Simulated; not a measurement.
Here is the system:

```xyz
2
Lattice="0.0000 2.8145 2.6352 2.8145 0.0000 2.6352 2.8145 2.8145 0.0000" Properties=species:S:1:pos:R:3 pbc="T T T"
Si     0.0000     0.0000     0.0000
Si     1.4072     1.4072     1.3176
```

Level of theory: PBE with spin-orbit coupling, rigid bands (plane waves, PAW). Condition of this run: biaxial stress in (001) of -5.4 GPa (compression positive) (the target of the relaxation). How the cell was made: cell and atoms relaxed with PBEsol, then loaded as said.

Problem. Is this a good metal at this level?

Solution. No. No gap shows, but r2SCAN opens one on the same cell, so the missing gap may be the functional's error (that test had no spin-orbit coupling). N(E_F) = 0.0132 states/eV a cell at 300 K and the Drude plasma energy along the best axis is 0.24 eV, several times under that of a simple or noble metal.
